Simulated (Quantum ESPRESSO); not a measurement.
# Short convergence ladders for CdPt (P4/mmm, 2 atoms in the cell)

```
CELL_PARAMETERS angstrom
      2.97650     0.00000     0.00000
      0.00000     2.97650     0.00000
      0.00000     0.00000     3.83451
ATOMIC_POSITIONS crystal
  Cd 0.00000 0.00000 0.00000
  Pt 0.50000 0.50000 0.50000
```

Base method: LDA (PZ), GBRV 1.5 ultrasoft (LDA) pseudopotentials (plane waves; Quantum ESPRESSO).

Base settings: ecutwfc = 40 Ry; ecutrho = 320 Ry; occupations = smearing; smearing = fd; degauss = 0.0073499 Ry; potentials = {Cd: cd_lda_v1.uspp.F.UPF, Pt: pt_lda_v1.4.uspp.F.UPF}; K_POINTS = automatic 7 7 6 0 0 0; conv_thr = 1e-10 Ry.

Core times come from one kind of shared machine, to one figure; runs under 30 s give none.

**Zone-centre phonons against the cutoff**

In this ladder: ph.x.tr2_ph = 1e-14; ph.x.fildyn = dyn.G; dynmat.x.fildyn = dyn.G; dynmat.x.asr = simple. Moved along: ecutrho.

The mesh stays at the base's, so the ladder's end is converged at best in this setting alone.

Frequencies are those of the unrelaxed cell, without the LO-TO term of polar crystals.

Only quantities that move along the ladder and can be compared are tabulated.

```tsv
ecutwfc	highest zone-centre frequency (cm⁻¹)
20 Ry	173.1
24 Ry	161.6
28 Ry	161.5
34 Ry	160.5
40 Ry	160.5
48 Ry	160.4
60 Ry	160.6
```

Coarsest ecutwfc that holds the highest zone-centre frequency within 5 cm⁻¹ of the last step, with all finer ones: 24 Ry; the step before is off by 13 cm⁻¹.

**Zone-centre phonons against the mesh**

In this ladder: ph.x.tr2_ph = 1e-14; ph.x.fildyn = dyn.G; dynmat.x.fildyn = dyn.G; dynmat.x.asr = simple.

Frequencies are those of the unrelaxed cell, without the LO-TO term of polar crystals.

Only quantities that move along the ladder and can be compared are tabulated.

| K_POINTS | highest zone-centre frequency (cm⁻¹) | core time / last (rough) |
|---|---|---|
| automatic 3 3 3 0 0 0 | 156.8 | – |
| automatic 4 4 3 0 0 0 | 165.1 | 0.1 |
| automatic 5 5 4 0 0 0 | 158.6 | 0.2 |
| automatic 11 11 8 0 0 0 | 162.0 | 0.8 |
| automatic 13 13 10 0 0 0 | 161.8 | 1 |

Coarsest K_POINTS that holds the highest zone-centre frequency within 2 cm⁻¹ of the last step, with all finer ones: automatic 7 7 6 0 0 0 (the base mesh, not tabulated here; 160.5 cm⁻¹ at 40 Ry in the cutoff ladder); the step before, automatic 5 5 4 0 0 0, is off by 3.2 cm⁻¹.

On the base run: the starting cell comes from a database of computed structures (which also holds hypothetical and non-ambient phases and stackings), without a prior relaxation at this level. Its lattice was rescaled by up to half a per cent. Spin polarisation is off. In the base run, with a pressure of about -8 GPa the cell is away from its equilibrium volume at this level.
